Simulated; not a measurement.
**A computed series for Mg2Ge: response to strain**

The parent structure is Mg$_{2}$Ge in the anti-fluorite structure (space group Fm-3m, No. 225; a = 6.364 Å). Axes: x, y, z lie along the cube axes.

Strains are applied to the cell and any free atomic positions relax; under biaxial strain the out-of-plane vector relaxes too.

The values are results of PBEsol/PAW, no spin-orbit coupling, not measurements.

Notes on the quantities. energy relative to the base: free energy F; pressure: mean of the normal stresses, compression positive.

| change | energy relative to the base | band gap | pressure | volume per atom |
|---|---|---|---|---|
| base | 0 meV/atom | 0.08 eV | 0.0 GPa | 21.48 Å³ |
| biaxial strain −2.50 %, plane normal [111], relaxed out of plane | +11 meV/atom | zero | 2.3 GPa | 20.66 Å³ |
| biaxial strain −2.08 %, plane normal [111], relaxed out of plane | +7.6 meV/atom | zero | 1.9 GPa | 20.79 Å³ |
| biaxial strain −1.67 %, plane normal [111], relaxed out of plane | +4.8 meV/atom | zero | 1.5 GPa | 20.93 Å³ |
| biaxial strain −1.25 %, plane normal [111], relaxed out of plane | … | zero | … | … |
| biaxial strain −0.83 %, plane normal [111], relaxed out of plane | +1.2 meV/atom | zero | 0.7 GPa | 21.20 Å³ |
| biaxial strain −0.42 %, plane normal [111], relaxed out of plane | +0.3 meV/atom | 0.06 eV | 0.35 GPa | 21.34 Å³ |
| biaxial strain +1.25 %, plane normal [111], relaxed out of plane | +2.5 meV/atom | zero | -1.0 GPa | 21.91 Å³ |
| biaxial strain +1.67 %, plane normal [111], relaxed out of plane | +4.4 meV/atom | zero | -1.3 GPa | 22.05 Å³ |
| biaxial strain +2.50 %, plane normal [111], relaxed out of plane | +9.7 meV/atom | zero | -1.8 GPa | 22.33 Å³ |

### Question
Fill in the withheld entries from the trend.

### Answer

- biaxial strain −1.25 %, plane normal [111], relaxed out of plane, energy relative to the base: +2.7 meV/atom
- biaxial strain −1.25 %, plane normal [111], relaxed out of plane, pressure: 1.1 GPa
- biaxial strain −1.25 %, plane normal [111], relaxed out of plane, volume per atom: 21.07 Å³

No phonon test of stability was made. All final runs are without spin polarisation. Gaps under 0.05 eV, about the width of the smearing, are given as zero. The zero or small gap of Mg2Ge can change with the level of theory.
